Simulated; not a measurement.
Defect migration in BeTe (F-43m): Te vacancy, charge state +2. The step: one Te atom jumps into the vacancy from a nearby Te site; the atom moves 4.05 Å along (0.00, -0.51, 0.51) of the unit cell; the moving atom starts with neighbours Be at 2.36, 2 Be at 2.45, Be at 2.48 Å and ends with Be at 2.36, 2 Be at 2.46, Be at 2.48 Å. DFT values are from the program (plane-wave PAW, 420 eV unless said) in a cell of 64 host sites, spin-restricted, static, with no finite-size correction. The charge state is imposed; whether it is stable for some Fermi level was not computed. Forms of the defect that were not tried may lie lower. For the PBE band: the saddle point's order was not checked.

| Level | Forward barrier (eV) | Cost of the band or of the saddle's single point |
|---|---|---|
| CHGNet universal potential (has no charge state), its own band | 1.61 | - |
| PBE, the Γ point alone, band relaxed | 1.86 | around 28 core-minutes (rough) |
| PBE, a 2×2×2 k-point mesh shifted by half a step, same geometries | 2.17 | around 7 core-minutes (rough) |
| r2SCAN at 500 eV, the Γ point alone, same geometries | [?] | very roughly 2.3 core-minutes |

What belongs in the gaps?


- r2SCAN at 500 eV, the Γ point alone, same geometries, Forward barrier (eV): 1.98

The program is a first-principles code.
